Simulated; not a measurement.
Ni: x(Cu) = 0.5, 4 atoms, P4/nmm

Take Ni in the fcc (Cu type) structure (space group Fm-3m, No. 225; a = 3.480 Å; ferromagnetic) as the base.

The other end (x = 1) is Cu in the fcc (Cu type) structure (space group Fm-3m, No. 225): 11.46 Å³/atom, gap zero.

One thing is altered: a fraction x = 0.5 of the Ni sites is given to Cu, ordered in a cell of 4 atoms (starting symmetry P4/nmm) and fully relaxed.

Level of theory: plane-wave PAW DFT at the r2SCAN level (unnamed code 500 eV), no SOC, earlier PAW set. k-mesh 19×19×7 (Γ-centred); smearing 0.05 eV (Fermi–Dirac), for the changed cell.

| quantity | base | changed | shift |
|---|---|---|---|
| density | 9.25 g/cm³ | 9.25 g/cm³ | 0.00 g/cm³ |
| band gap | zero | zero | – |
| magnetic state | ferromagnetic | ferromagnetic | – |
| largest site moment | 0.81 μB | 0.67 μB | -0.14 μB |
| mixing energy (to 0.01 eV only: unlike meshes or grids) | – | +0.03 eV/atom | – |
| deviation of the volume from the linear (Vegard-type) interpolation | – | -0.3 % | – |

Other magnetic orders, which the real material may have, were not ruled out. Each cell is one ordered arrangement of few atoms, which overstates ordering effects compared with a random alloy. Stability against distortions was not tested. Spin-polarised in the final run: CuNi and base; the other runs are not.
